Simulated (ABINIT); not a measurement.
# A self-consistent single point of SrAlGeH (P3m1, 4 atoms in the cell) with ABINIT

Level of theory: PBEsol, PAW (JTH v2.0 PBE PAW, files made for PBE) (plane waves; ABINIT 10.0.3).

Input as run:

```
# SrAlGeH, JTH v2.0 PBE PAW
pp_dirpath "./"
pseudos "Sr.GGA_PBE-JTH.xml, Al.GGA_PBE-JTH.xml, Ge.GGA_PBE-JTH.xml, H.GGA_PBE-JTH.xml"
acell 8.0611753428 8.0611753428 9.3867798871
rprim
         1.0000000000   -0.0000000155    0.0000000000
        -0.4999999866    0.8660254115    0.0000000000
         0.0000000000    0.0000000000    1.0000000000
natom 4
ntypat 4
znucl 38 13 32 1
typat 1 2 3 4
xred
         0.3333333333    0.6666666667    0.0046000000
         0.0000000000    0.0000000000    0.4580500000
         0.6666666667    0.3333333333    0.5613000000
         0.0000000000    0.0000000000    0.1052500000
ecut 60 Ry
pawecutdg 120 Ry
pawxcdev 0
ixc -116133
occopt 3
tsmear 0.00036749
nband 19
kptopt 1
ngkpt 5 5 4
nshiftk 1
shiftk 0 0 0
nstep 100
tolvrs 1.0e-12
prtwf 0
prtden 0
```

Log, with long lists cut:

```
 Symmetries : space group P3 m 1 (#156); Bravais hP (primitive hexag.)

 -outvars: echo values of preprocessed input variables --------
            acell      8.0611753428E+00  8.0611753428E+00  9.3867798871E+00 Bohr
             ecut      3.00000000E+01 Hartree
              ixc     -116133
         kptrlatt        5    0    0      0    5    0      0    0    4
          kptrlen      3.75471195E+01
            natom           4
            nband          19
            ngfft          40      40      48
          ngfftdg          60      60      72
             nkpt          17
            nstep         100
             nsym           6
           ntypat           4
           occopt           3
        pawecutdg      6.00000000E+01 Hartree
         pawxcdev           0
            rprim      1.0000000000E+00 -1.5500000000E-08  0.0000000000E+00
                      -4.9999998660E-01  8.6602541150E-01  0.0000000000E+00
                       0.0000000000E+00  0.0000000000E+00  1.0000000000E+00
          spgroup         156
           tolvrs      1.00000000E-12
           tsmear      3.67490000E-04 Hartree
            typat      1  2  3  4
           useylm           1
             xred      3.3333333330E-01  6.6666666670E-01  4.6000000000E-03
                      -3.3333410106E-11  3.3333299084E-11  4.5805000000E-01
                       6.6666666663E-01  3.3333333337E-01  5.6130000000E-01
                      -3.3333410106E-11  3.3333299084E-11  1.0525000000E-01
            znucl       38.00000   13.00000   32.00000    1.00000

== DATASET  1 ==================================================================

 Real(R)+Recip(G) space primitive vectors, cartesian coordinates (Bohr,Bohr^-1):
 R(1)=  8.0611753 -0.0000001  0.0000000  G(1)=  0.1240514  0.0716211  0.0000000
 R(2)= -4.0305876  6.9811827  0.0000000  G(2)=  0.0000000  0.1432422  0.0000000
 R(3)=  0.0000000  0.0000000  9.3867799  G(3)=  0.0000000  0.0000000  0.1065328
 Unit cell volume ucvol=  5.2825547E+02 bohr^3
 Angles (23,13,12)=  9.00000000E+01  9.00000000E+01  1.20000000E+02 degrees

 Coarse grid specifications (used for wave-functions):

 getcut: wavevector=  0.0000  0.0000  0.0000  ngfft=  40  40  48
         ecut(hartree)=     30.000   => boxcut(ratio)=   2.01250

 Fine grid specifications (used for densities):

 getcut: wavevector=  0.0000  0.0000  0.0000  ngfft=  60  60  72
         ecut(hartree)=     60.000   => boxcut(ratio)=   2.13458

   1.12642575E+03                                ecore*ucvol(ha*bohr**3)

_setup2: Arith. and geom. avg. npw (full set) are    4145.190    4145.179

--- !BeginCycle
solver: {iscf: 17, nstep: 100, nline: 4, wfoptalg: 10, }
tolerances: {tolvrs: 1.00E-12, }
...

     iter   Etot(hartree)      deltaE(h)  residm     nres2
 ETOT  1  -128.21652799152    -1.282E+02 2.936E+00 1.910E+01
 ETOT  2  -129.35571999351    -1.139E+00 5.557E-02 8.197E+00
 ETOT  3  -129.34587523269     9.845E-03 8.263E-02 2.473E+00
 ETOT  4  -129.34215083313     3.724E-03 1.874E-02 5.705E-02
 ETOT  5  -129.34199240332     1.584E-04 1.003E-02 1.525E-02
 ETOT  6  -129.34198101251     1.139E-05 1.339E-02 2.698E-04
   [... 4 lines left out ...]
 ETOT 11  -129.34198234841     6.591E-11 1.662E-04 3.427E-09
 ETOT 12  -129.34198234842    -4.604E-12 1.944E-04 5.407E-10
 ETOT 13  -129.34198234842     1.251E-12 1.065E-04 2.153E-11
 ETOT 14  -129.34198234842    -2.842E-14 1.541E-04 2.474E-12
 ETOT 15  -129.34198234842    -1.705E-13 8.322E-05 4.131E-13

 At SCF step   15       nres2   =  4.13E-13 < tolvrs=  1.00E-12 =>converged.

 Cartesian components of stress tensor (hartree/bohr^3)
  sigma(1 1)=  6.27347990E-05  sigma(3 2)=  0.00000000E+00
  sigma(2 2)=  6.27347993E-05  sigma(3 1)=  0.00000000E+00
  sigma(3 3)=  6.80700741E-05  sigma(2 1)=  1.10733662E-13

 ----iterations are completed or convergence reached----

 reduced coordinates (array xred) for    4 atoms
       0.333333333300      0.666666666700      0.004600000000
      -0.000000000033      0.000000000033      0.458050000000
       0.666666666633      0.333333333367      0.561300000000
      -0.000000000033      0.000000000033      0.105250000000
 cartesian forces (eV/Angstrom) at end:
    1     -0.00000000000000    -0.00000000000000    -0.05900292014884
    2      0.00000000000000     0.00000000000000     0.09350962272646
    3      0.00000000000000     0.00000000000000     0.00310214114347
    4     -0.00000000000000    -0.00000000000000    -0.03760884372110
 frms,max,avg= 3.3726155E-02 9.3509623E-02   0.000E+00  0.000E+00 -2.188E-04 e/A
 length scales=  8.061175342800  8.061175342800  9.386779887100 bohr
              =  4.265790265857  4.265790265857  4.967269978304 angstroms
 Fermi (or HOMO) energy (hartree) =   0.22983   Average Vxc (hartree)=  -0.34564
 Eigenvalues (hartree) for nkpt=  17  k points:
 kpt#   1, nband= 19, wtk=  0.01000, kpt=  0.0000  0.0000  0.0000 (reduced coord)
  -1.07119   -0.64591   -0.64591   -0.64450   -0.64450   -0.64445   -0.41457   -0.40860
  -0.40860   -0.14313    0.04824    0.16538    0.19658    0.19658    0.26537    0.33304
   0.33304    0.38019    0.38143
      occupation numbers for kpt#   1
   2.00000    2.00000    2.00000    2.00000    2.00000    2.00000    2.00000    2.00000
   2.00000    2.00000    2.00000    2.00000    2.00000    2.00000    0.00000    0.00000
   0.00000    0.00000    0.00000
 prteigrs : prtvol=0 or 1, do not print more k-points.

--- !EnergyTerms
comment             : Components of total free energy in Hartree
kinetic             :  1.72620166825356E+01
hartree             :  3.10915946245251E+01
xc                  : -1.05120157342244E+01
Ewald energy        : -7.22082792970182E+01
psp_core            :  2.13235039019109E+00
local_psp           : -9.90853164509581E+01
spherical_terms     :  1.97766757117759E+00
internal            : -1.29341982213771E+02
'-kT*entropy'       :  4.39033635766047E-16
total_energy        : -1.29341982213771E+02
total_energy_eV     : -3.51957432723222E+03
...

-Cartesian components of stress tensor (GPa)         [Pressure= -1.8980E+00 GPa]
- sigma(1 1)=  1.84572120E+00  sigma(3 2)=  0.00000000E+00
- sigma(2 2)=  1.84572121E+00  sigma(3 1)=  0.00000000E+00
- sigma(3 3)=  2.00269038E+00  sigma(2 1)=  3.25789625E-09

 Calculation completed.
```

The run converged in 15 iterations.

The starting cell comes from a database of computed structures (which also holds hypothetical and non-ambient phases and stackings), without a prior relaxation at this level. The potentials were made for another functional than the one used.

Cost on one core of a shared machine: roughly 60 s.
